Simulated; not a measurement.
The parent structure is SrTiO$_{3}$ in the cubic perovskite structure (space group Pm-3m, No. 221; a = 3.936 Å).

Computed with PBE, scalar-relativistic without spin-orbit coupling.

Base values:

* **Smallest direct gap**: 2.20 eV
* **Lattice parameter a**: 3.936 Å

Now apply this change: Ca takes the place of Sr on all its sites, then cell and atoms are relaxed.

Tabulated Pauling electronegativity and covalent radius: Sr 0.95, 1.95 Å; Ca 1.00, 1.76 Å.

Question: How does this affect the smallest direct gap and lattice parameter a?

Answer: The smallest direct gap goes up by 0.15 eV (2.20 eV → 2.35 eV); the lattice parameter a decreases by 0.054 Å, from 3.936 Å to 3.882 Å.

Whether these cells are dynamically stable was not tested. The final runs are not spin-polarised. Many cubic perovskites are stable only at high temperature; tilts and polar distortions were not tested.
